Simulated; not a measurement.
Consider the surface energy of the BaO(100) slab, the mean of its two faces. Reaction: 7 BaO (rock salt) → cell A.

Cell A: a slab of BaO (rock salt, Fm-3m) cut along (100), 14 atoms, square cell of 3.94 Å (15.5 Å²), symmetry P4/mmm within 0.02 Å, 16.7 Å thick under 16 Å of vacuum, in-plane vectors held at the crystal's; planes from bottom to top: BaO × 7; all atoms within 0.5 Å of the crystal's sites, in a cell too small to show a reconstruction; spin state with PBE: run without spin, k-point mesh 8×8×1.
```
CELL_PARAMETERS angstrom
      3.94142     0.00000     0.00000
      0.00000     3.94142     0.00000
      0.00000     0.00000    32.72204
ATOMIC_POSITIONS crystal
  Ba 0.00000 0.00000 0.24544
  O  0.50000 0.50000 0.24991
  Ba 0.50000 0.50000 0.32886
  O  0.00000 0.00000 0.32600
  Ba 0.00000 0.00000 0.41498
  O  0.50000 0.50000 0.41605
  Ba 0.50000 0.50000 0.50000
  O  0.00000 0.00000 0.50000
  Ba 0.00000 0.00000 0.58502
  O  0.50000 0.50000 0.58395
  Ba 0.50000 0.50000 0.67114
  O  0.00000 0.00000 0.67400
  Ba 0.00000 0.00000 0.75456
  O  0.50000 0.50000 0.75009
```

Reference: BaO (rock salt, Fm-3m), 2 atoms in the cell, the relaxed perfect crystal repeated, atoms not moved again, k-point mesh 8×8×11 on the run's own vectors.

Plane-wave PAW calculations with the program, its default PAW set, cutoff 420 eV. The structures are at rest with PBE, within the held lattices; other levels are single points on them. HSE06 runs on coarser k-point meshes, mended by the PBE difference between the two meshes. Neutral cells; Fermi-Dirac smearing of at most 0.05 eV in the solids, energies taken to zero width. The lattices are those relaxed with PBE, so at other levels the solids can be strained. A dispersion term (D3(BJ), or D4 for r2SCAN) was computed beside these levels and is taken off wherever the name lacks it. The PAW files were made for PBE and serve at the other functionals too. Space groups of crystals are read within 0.01 Å. No zero-point or thermal terms. The structures are the rest points that the relaxations reached, not proven lowest. The runs are scalar-relativistic, without spin-orbit coupling. No correction for cell size.

Question: What is the computed value (HSE06)?

Answer: 0.36 J/m², for 7 BaO (rock salt) → cell A.
